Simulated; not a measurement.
**Element substitutions in Y**

The reference is Y in the hcp (Mg type) structure (space group P6_3/mmc, No. 194; a = 3.5994 Å, c = 5.5871 Å).

Each row replaces one element on all its sites; cell and atoms are relaxed.

All numbers come from Kohn–Sham DFT with the PBEsol functional, run with PAW and 420 eV plane waves, no spin-orbit coupling.

| variant | c/a ratio | lattice parameter a |
|---|---|---|
| base | 1.552 | 359.9 pm |
| Y → Tl | 1.597 | 345.8 pm |
| Y → Nb | 1.832 | 283.3 pm |
| Y → Rb | 1.647 | 495.1 pm |

Whether these cells are dynamically stable was not tested. For Nb and Rb in this form, whether it has been made was not checked. All final runs are without spin polarisation. This is not the structure that Nb has at room temperature and ambient pressure. This is not the structure that Rb has at room temperature and ambient pressure.
